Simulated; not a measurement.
Functionals compared on the (115) surface of silicon, 2 pairs of surface atoms bonded, F on every dangling bond (bottom of the slab: built like the top, H on every dangling bond, free), in the program (plane waves, PAW). The structure was relaxed with PBE; the other rows are single points on it. Cutoff 420 eV (500 eV for r2SCAN). HSE06 used the coarser mesh 2x2x1.

Slab: 60 atoms, 15.4 Å thick at the start with caps and adatoms; k 4x3x1, smearing 0.025 eV, dipole-corrected; 8 atoms held, the rest relaxed; no symmetry held; no spin, no spin-orbit, no U. It is one candidate, not shown to be the stable structure of the face. These notes are the PBE run's.

| functional | gap of the slab on its k-mesh (eV) | highest filled level below the top vacuum level (eV) | rough cost of the single point |
|---|---|---|---|
| PBE | 1.15 | 6.58 | – |
| r2SCAN | [?] | [?] | around 8 core-minutes (rough) |

**Question.** Fill in the missing entries.

**Answer.** 
- r2SCAN, gap of the slab on its k-mesh (eV): 1.36
- r2SCAN, highest filled level below the top vacuum level (eV): 6.78

The program is a code for electronic structure.
